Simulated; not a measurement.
Data:

```
SnS2
1.0
    3.65253     0.00000     0.00000
   -1.82626     3.16318     0.00000
    0.00000     0.00000     5.99541
Sn S
1 2
Direct
  0.00000   0.00000   0.00000
  0.33333   0.66667   0.24586
  0.66667   0.33333   0.75414
```

No spin polarisation.

All numbers come from PBEsol-D3(BJ), without spin-orbit coupling, earlier PAW set. Γ-centred 11×11×6 mesh, Fermi–Dirac width 0.05 eV.

Problem. What width of the top valence band does the calculation give?

Solution. 1.28 eV.

Problem. Estimate the smallest direct gap.

Solution. 1.81 eV.

Problem. Predict the band gap.

Solution. 1.36 eV.

Problem. The gap is indirect. At which k-points do the valence and conduction band edges lie (one of each set of equivalent points, to the nearest point of the mesh)?

Solution. k = (0.091, 0.091, 0) in the run's primitive reciprocal basis → k = (0, 0.455, 1/3) in the run's primitive reciprocal basis.

Load acts through the strain it causes; cell and atoms are relaxed under it. Whether these cells are dynamically stable was not tested. The cell was made from SnS₂ in the CdI2 type structure (space group P-3m1, No. 164; layered, stacked along the Cartesian z axis) by this change: pressure −2 GPa.
